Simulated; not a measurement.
```
PbTe
1.0
    4.66912     0.00000     0.00000
    2.33456     4.04358     0.00000
    2.33456    -1.34786     3.61895
Te Pb
1 1
Cartesian
  2.33456   1.34786   1.80948
  0.00000   0.00000   0.00000
```

No spin polarisation.

Level of theory: PBEsol/PAW, scalar-relativistic without spin-orbit coupling. Settings: 9×9×9 k-points, 0.05 eV Fermi–Dirac smearing.

Predict the band gap.

0.36 eV.

Predict the electron mass.

0.32 mₑ along k, 0.097 mₑ across (at L).

Spin-orbit coupling, missing from the scalar runs, can matter with Pb and Te. The cells carry an imposed strain or load. Masses are band curvatures over ±0.01 Å⁻¹ around the edge. Along k means along the line from Γ to the band edge. No phonon test of stability was made. The cell was made from PbTe in the rock salt structure (space group Fm-3m, No. 225) by this change: biaxial strain +2.50 %, plane normal [111], relaxed out of plane.
